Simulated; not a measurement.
Take ZnO in the wurtzite structure (space group P6_3mc, No. 186; a = 3.2796 Å, c = 5.2933 Å) as the base. Axes: x lies along a and z along c of the hexagonal cell.

All numbers come from PBE (PAW; 420 eV plane waves; no SOC).

Perturbation: the cell is stretched by 3.63 % along y with no lateral relaxation, atoms relaxed at fixed cell.

Question: How does this affect the energy relative to the base?

Answer: The energy increases by 9.4 meV/atom.

Question: What happens to the largest internal atomic displacement?

Answer: The largest internal atomic displacement is 0.024 Å.

The cells carry an imposed strain or load. Whether these cells are dynamically stable was not tested.
